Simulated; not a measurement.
```
CELL_PARAMETERS angstrom
     -5.87266     5.88135     5.87784
      5.87015    -5.87596     5.86995
      5.87938     5.88268    -5.87245
ATOMIC_POSITIONS crystal
  Ga 0.98198 0.22895 0.73272
  Ga 0.98319 0.48798 0.49320
  Ga 0.01100 0.74985 0.26217
  Ga 0.22799 0.99860 0.74002
  Ga 0.98375 0.00145 0.98230
  Ga 0.24503 0.24849 0.50808
  Ga 0.25484 0.51442 0.26871
  Ga 0.51726 0.75935 0.75646
  Ga 0.26521 0.76870 0.01384
  Ga 0.50297 0.00067 0.50500
  Ga 0.51750 0.25996 0.26876
  Ga 0.74182 0.48511 0.73319
  Ga 0.50386 0.50142 0.98757
  Ga 0.75145 0.74549 0.51280
  Ga 0.75425 0.01105 0.24182
  Ga 0.75992 0.24282 0.99489
  Sb 0.24532 0.49657 0.99744
  Sb 0.24936 0.74932 0.74542
  As 0.25222 0.00184 0.50439
  Sb 0.50182 0.24632 0.99848
  Sb 0.24840 0.24907 0.25134
  As 0.50183 0.49966 0.74222
  As 0.50751 0.75614 0.50860
  P  0.75209 0.00255 0.99627
  As 0.51230 0.00969 0.26104
  As 0.74772 0.24407 0.74526
  P  0.75120 0.49966 0.50356
  Sb 0.99570 0.74975 0.99702
  Sb 0.75330 0.75499 0.25570
  P  0.98729 0.99417 0.74226
  As 0.99403 0.24654 0.49684
  As 0.99791 0.49534 0.25261
```

The mixing enthalpy is taken against the end members in the zinc blende type, relaxed in the same cell and mesh.

Level of theory: PBE (plane waves to 420 eV, PAW). Scalar-relativistic, without spin–orbit coupling; with elements this heavy it can move edges by tenths of an eV. Its k-point mesh 3×3×3, Fermi–Dirac width 0.01 eV.

Task: Give the composition and order of this alloy cell, and its volume, bond lengths, mixing enthalpy and gap.

Result: A 32-atom cell of Ga(P,As,Sb) started in the zinc blende structure, site fractions P 0.188, As 0.438, Sb 0.375, short-range order -0.09 among the nearest mixed sites of the first mixed sublattice (0 is random, a negative value favours unlike neighbours), space group P1 at the end.
| Item | Result |
|---|---|
| volume per atom | 25.37 Å³ |
| As–Ga bonds (within 1.22 times the sum of covalent radii) | 2.511 Å on average, from 2.473 to 2.554 (28) |
| Ga–Sb bonds (within 1.22 times the sum of covalent radii) | 2.647 Å on average, from 2.619 to 2.701 (24) |
| Ga–P bonds (within 1.22 times the sum of covalent radii) | 2.435 Å on average, from 2.405 to 2.470 (12) |
| mixing enthalpy per site of the mixed sublattice | 69 meV |
| departure of the mean lattice parameter from Vegard's line | under 0.15 %, inside the noise of the relaxations |
| PBE gap over the mesh and listed points off it | closed or nearly so |
